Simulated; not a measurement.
The reference is Ti$_{2}$AlC (space group P6_3/mmc, No. 194; a = 3.037 Å, c = 13.638 Å; a cell from a computed database, its experimental status unchecked).

Structures relaxed with PBEsol, spin-orbit coupling left out.

Base:

Simulated powder pattern, Mo Kα, λ = 0.71073 Å (kinematic, ideal powder, no thermal factors, no anomalous dispersion; the 14 strongest lines at most, above 2 %, up to 2θ = 40°):

```
2θ (°)  I/Imax (%)       hkl
------  ----------  --------
5.97            25     (002)
15.53           17     (100)
15.82          4.0     (101)
17.96          100     (103)
17.99           19     (006)
19.65          2.7     (104)
23.85           19     (106)
27.06           22     (110)
31.35          2.1     (200)
31.41           17     (109)
32.67           15     (203)
32.69           17     (116)
36.38          4.3     (206)
36.44          2.5  (0 0 12)
```

After one change:

Simulated powder pattern, Mo Kα, λ = 0.71073 Å (kinematic, ideal powder, no thermal factors, no anomalous dispersion; the 14 strongest lines at most, above 2 %, up to 2θ = 40°):

```csv
2θ (°),I/Imax (%)
6.11,23
15.83,17
16.13,4.4
18.32,100
18.39,18
20.06,3.2
24.36,18
27.60,21
31.98,2.1
32.10,17
33.33,15
33.37,17
37.14,4.2
37.28,2.4
```

Q: Which change produced these results?
(A) pressure 10 GPa
(B) pressure 0.3 GPa
(C) pressure 0.7 GPa
(D) pressure −2 GPa

A: A, pressure 10 GPa. Its volume per atom is 12.82 Å³ against 13.62 Å³, and its space group is P6_3/mmc (No. 194).

Load acts through the strain it causes; cell and atoms are relaxed under it. Stability against distortions was not tested. No other phases were tried under pressure. The final runs are not spin-polarised.
